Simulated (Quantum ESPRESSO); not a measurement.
Output of a Quantum ESPRESSO run (abridged):

```
     Message from routine setup:
     using ibrav=0 with symmetry is DISCOURAGED, use correct ibrav instead
     G-vector sticks info
     --------------------
     sticks:   dense  smooth     PW     G-vecs:    dense   smooth      PW
     Sum        2175    1743    481                99179    70975   10301

     bravais-lattice index     =            0
     lattice parameter (alat)  =       9.8049  a.u.
     unit-cell volume          =    2076.1734 (a.u.)^3
     number of atoms/cell      =           18
     number of atomic types    =            2
     number of electrons       =        96.00
     number of Kohn-Sham states=           50
     kinetic-energy cutoff     =      40.0000  Ry
     charge density cutoff     =     200.0000  Ry
     scf convergence threshold =      1.0E-09
     mixing beta               =       0.7000
     number of iterations used =            8  plain     mixing
     Exchange-correlation= SLA  PZ   NOGX NOGC
                           (   1   1   0   0   0   0   0)

     crystal axes: (cart. coord. in units of alat)
               a(1) = (   1.000000   0.000000   0.000000 )
               a(2) = (   0.000000   1.420427   0.000000 )
               a(3) = (   0.000000   0.000000   1.550676 )

     reciprocal axes: (cart. coord. in units 2 pi/alat)
               b(1) = (  1.000000  0.000000  0.000000 )
               b(2) = (  0.000000  0.704014  0.000000 )
               b(3) = (  0.000000  0.000000  0.644880 )

     ./si_lda_v1.uspp.F.UPF
     Pseudo is Ultrasoft + core correction, Zval =  4.0
     Using radial grid of  899 points,  6 beta functions with:
     Q(r) pseudized with  8 coefficients,  rinner =    0.900   0.900   0.900
                                                       0.900   0.900

     ./o_lda_v1.2.uspp.F.UPF
     Pseudo is Ultrasoft + core correction, Zval =  6.0
     Using radial grid of  737 points,  5 beta functions with:
   [... lines left out ...]

     number of k points=    12
                       cart. coord. in units 2pi/alat
        k(    1) = (   0.0000000   0.0000000   0.0000000), wk =   0.0444444
        k(    2) = (   0.0000000   0.0000000   0.2149600), wk =   0.0888889
        k(    3) = (   0.0000000   0.2346712   0.0000000), wk =   0.0888889
        k(    4) = (   0.0000000   0.2346712   0.2149600), wk =   0.1777778
        k(    5) = (   0.2000000   0.0000000   0.0000000), wk =   0.0888889
        k(    6) = (   0.2000000   0.0000000   0.2149600), wk =   0.1777778
        k(    7) = (   0.2000000   0.2346712   0.0000000), wk =   0.1777778
        k(    8) = (   0.2000000   0.2346712   0.2149600), wk =   0.3555556
        k(    9) = (   0.4000000   0.0000000   0.0000000), wk =   0.0888889
        k(   10) = (   0.4000000   0.0000000   0.2149600), wk =   0.1777778
        k(   11) = (   0.4000000   0.2346712   0.0000000), wk =   0.1777778
        k(   12) = (   0.4000000   0.2346712   0.2149600), wk =   0.3555556

     Dense  grid:    99179 G-vectors     FFT dimensions: (  48,  64,  72)

     Smooth grid:    70975 G-vectors     FFT dimensions: (  40,  60,  64)

     Initial potential from superposition of free atoms

     starting charge      95.9964, renormalised to      96.0000
     Self-consistent Calculation

     iteration #  1     ecut=    40.00 Ry     beta= 0.70
     Davidson diagonalization with overlap
     ethr =  1.00E-02,  avg # of iterations =  2.6

     total energy              =    -445.02832018 Ry
     estimated scf accuracy    <       5.08588860 Ry

     iteration #  2     ecut=    40.00 Ry     beta= 0.70
     Davidson diagonalization with overlap
     ethr =  5.30E-03,  avg # of iterations =  2.4

     total energy              =    -446.79774625 Ry
     estimated scf accuracy    <       2.99791673 Ry

     iteration #  3     ecut=    40.00 Ry     beta= 0.70
     Davidson diagonalization with overlap
     ethr =  3.12E-03,  avg # of iterations =  2.0

     negative rho (up, down):  7.209E-07 0.000E+00

     total energy              =    -447.19574481 Ry
     estimated scf accuracy    <       0.05318923 Ry

   [... 8 blocks of this kind left out ...]

     iteration # 12     ecut=    40.00 Ry     beta= 0.70
     Davidson diagonalization with overlap
     ethr =  4.37E-10,  avg # of iterations =  2.0

     negative rho (up, down):  8.419E-07 0.000E+00

     total energy              =    -447.22844671 Ry
     estimated scf accuracy    <          5.7E-09 Ry

     iteration # 13     ecut=    40.00 Ry     beta= 0.70
     Davidson diagonalization with overlap
     ethr =  5.94E-12,  avg # of iterations =  3.5

     negative rho (up, down):  8.420E-07 0.000E+00
     End of self-consistent calculation

          k = 0.0000 0.0000 0.0000 (  8825 PWs)   bands (ev):

   -19.6882 -18.9847 -18.9689 -18.7286 -17.8529 -17.8209 -17.5415 -17.5219
   -17.4718 -17.4561 -17.4466 -17.4184  -9.8157  -9.6138  -8.1949  -7.7724
    -7.3127  -6.2636  -6.2607  -6.0557  -6.0200  -5.7518  -5.7076  -5.5275
    -4.0674  -3.6468  -3.4899  -3.2912  -2.9172  -2.8672  -2.8001  -2.6992
    -2.6114  -2.4479  -2.4148  -2.2343  -2.0744  -1.9883  -1.9570  -1.8049
    -1.3626  -1.2445  -1.1406  -0.8942  -0.8837  -0.7167  -0.5906  -0.2652
     5.2300   7.8863

          k = 0.0000 0.0000 0.2150 (  8868 PWs)   bands (ev):

   -19.6248 -19.2375 -18.9678 -18.4104 -17.9858 -17.8299 -17.5265 -17.5211
   -17.4718 -17.4632 -17.4476 -17.4192  -9.6319  -9.6038  -8.6953  -7.7326
    -6.9198  -6.2999  -6.1657  -6.1390  -5.8906  -5.8772  -5.7122  -5.6506
    -4.0781  -3.6457  -3.4303  -3.2075  -2.9538  -2.9170  -2.7218  -2.6223
    -2.5932  -2.5290  -2.4500  -2.2362  -2.1282  -1.9932  -1.9730  -1.7446
    -1.4391  -1.2250  -1.2146  -1.0357  -0.8922  -0.6658  -0.3698  -0.3299
     5.5936   6.6743

   [... 10 blocks of this kind left out ...]

     highest occupied, lowest unoccupied level (ev):    -0.2652    5.2300

!    total energy              =    -447.22844671 Ry
     estimated scf accuracy    <          9.8E-10 Ry

     The total energy is the sum of the following terms:
     one-electron contribution =    -424.41480262 Ry
     hartree contribution      =     252.96696244 Ry
     xc contribution           =    -114.89000042 Ry
     ewald contribution        =    -160.89060611 Ry

     convergence has been achieved in  13 iterations

     negative rho (up, down):  8.420E-07 0.000E+00

     Forces acting on atoms (cartesian axes, Ry/au):

     atom    1 type  1   force =     0.00000000   -0.00110544   -0.00134102
     atom    2 type  1   force =     0.00000000    0.00110544    0.00134102
     atom    3 type  1   force =     0.00000000    0.00110544   -0.00134102
     atom    4 type  1   force =     0.00000000   -0.00110544    0.00134102
     atom    5 type  1   force =     0.00000000    0.00000000   -0.00283626
     atom    6 type  1   force =     0.00000000    0.00000000    0.00283626
     atom    7 type  2   force =     0.00000000    0.00917069    0.00000000
     atom    8 type  2   force =     0.00000000   -0.00917069   -0.00000000
     atom    9 type  2   force =     0.00000000   -0.00917069    0.00000000
     atom   10 type  2   force =     0.00000000    0.00917069   -0.00000000
     atom   11 type  2   force =     0.00000000    0.00000000    0.00782099
     atom   12 type  2   force =     0.00000000    0.00000000   -0.00782099
     atom   13 type  2   force =     0.00000000   -0.00501254    0.00688401
     atom   14 type  2   force =     0.00000000    0.00501254   -0.00688401
     atom   15 type  2   force =     0.00000000    0.00501254    0.00688401
     atom   16 type  2   force =     0.00000000   -0.00501254   -0.00688401
     atom   17 type  2   force =     0.00000000    0.00000000   -0.00000000
     atom   18 type  2   force =     0.00000000    0.00000000   -0.00000000

     Total force =     0.027874     Total SCF correction =     0.000036

     negative rho (up, down):  8.420E-07 0.000E+00
          total   stress  (Ry/bohr**3)                   (kbar)     P=       33.92
   0.00023344   0.00000000   0.00000000           34.34        0.00        0.00
   0.00000000   0.00022206   0.00000000            0.00       32.67        0.00
   0.00000000   0.00000000   0.00023624            0.00        0.00       34.75

   JOB DONE.
```

Q: Write an input that gives this output.

A: Other spellings and defaults could give the same log, and not every line can be read from it. The input that was run (DFT, LDA (PZ), plane waves, GBRV 1.5 ultrasoft (LDA) pseudopotentials):

```fortran
&control
  calculation = 'scf'
  prefix = 'sio2'
  outdir = './work'
  pseudo_dir = './'
  tprnfor = .true.
  tstress = .true.
/
&system
  ibrav = 0
  nat = 18
  ntyp = 2
  ecutwfc = 40
  ecutrho = 200
  occupations = 'fixed'
  nbnd = 50
/
&electrons
  conv_thr = 1.0d-9
/
ATOMIC_SPECIES
Si    28.0850  si_lda_v1.uspp.F.UPF
O     15.9990  o_lda_v1.2.uspp.F.UPF
ATOMIC_POSITIONS crystal
Si    0.250000000    0.211350000    0.105260000
Si    0.750000000    0.788650000    0.894740000
Si    0.250000000    0.788650000    0.105260000
Si    0.750000000    0.211350000    0.894740000
Si    0.250000000    0.500000000    0.386880000
Si    0.750000000    0.500000000    0.613120000
O     0.000000000    0.262660000    0.000000000
O     0.000000000    0.737340000    0.000000000
O     0.500000000    0.737340000    0.000000000
O     0.500000000    0.262660000    0.000000000
O     0.250000000    0.000000000    0.148280000
O     0.750000000    0.000000000    0.851720000
O     0.250000000    0.321880000    0.274410000
O     0.750000000    0.678120000    0.725590000
O     0.250000000    0.678120000    0.274410000
O     0.750000000    0.321880000    0.725590000
O     0.500000000    0.500000000    0.500000000
O     0.000000000    0.500000000    0.500000000
K_POINTS automatic
5 3 3  0 0 0
CELL_PARAMETERS bohr
   9.804855336     0.000000000     0.000000000
   0.000000000    13.927081228     0.000000000
   0.000000000     0.000000000    15.204156253
```

The starting cell comes from a database of computed structures (which also holds hypothetical and non-ambient phases and stackings), without a prior relaxation at this level. Its lattice was rescaled by a random factor within 2.5 % of one. With a pressure of about 3 GPa the cell is away from its equilibrium volume at this level.
